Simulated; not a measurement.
```xyz
16
Lattice="6.4665 0.0000 0.0000 0.0000 5.5612 0.0070 0.0000 0.0064 5.0935" Properties=species:S:1:pos:R:3 pbc="T T T"
Al    -0.0636     1.8894     0.0092
Al     3.2968     1.8894     0.0092
Al     1.6166     4.5436     0.0083
Al     4.8499     4.6568    -0.0237
Y      1.6166     0.9199     2.4639
Al     4.8499     0.9585     2.5275
Al     3.3014     3.7014     2.5188
Al    -0.0682     3.7014     2.5188
N     -0.2007     1.9595     1.8824
N      3.4339     1.9595     1.8824
N      1.6166     4.3315     1.8949
N      4.8499     4.7055     1.9170
N      1.6166     0.9298     4.7931
N      4.8499     0.9327     4.4474
N      3.2552     3.7277     4.4509
N     -0.0219     3.7277     4.4509
```

Levels used, each named beside its values: PBE (plane waves to 420 eV, PAW); HSE06 (plane waves to 420 eV, PAW). Geometries and values that name no level are of the first. Scalar-relativistic, without spin–orbit coupling; PBE gaps are too small against experiment. Its k-point mesh 3×4×4, Fermi–Dirac width 0.01 eV. HSE06 ran on meshes of its own (2×3×3); its edges and gaps are taken over the mesh and over extra points off it, mostly where PBE has its edges.

Problem. Give the composition and order of this alloy cell, and its volume, bond lengths and gap.

Solution. A 16-atom cell of (Al,Y)N started in the wurtzite structure, site fractions Al 0.875, Y 0.125, short-range order -0.14 among the nearest mixed sites of the first mixed sublattice (0 is random, a negative value favours unlike neighbours), space group Pm at the end.
```
Property                                                                                         Value
--------------------------------------------------------  --------------------------------------------
volume per atom                                                                               11.45 Å³
Al–N bonds (within 1.22 times the sum of covalent radii)  1.921 Å on average, from 1.850 to 1.964 (28)
N–Y bonds (within 1.22 times the sum of covalent radii)    2.333 Å on average, from 2.173 to 2.764 (5)
PBE gap over the mesh and listed points off it                                                 3.21 eV
HSE06 gap (2×3×3 mesh)                                                                         4.45 eV
```
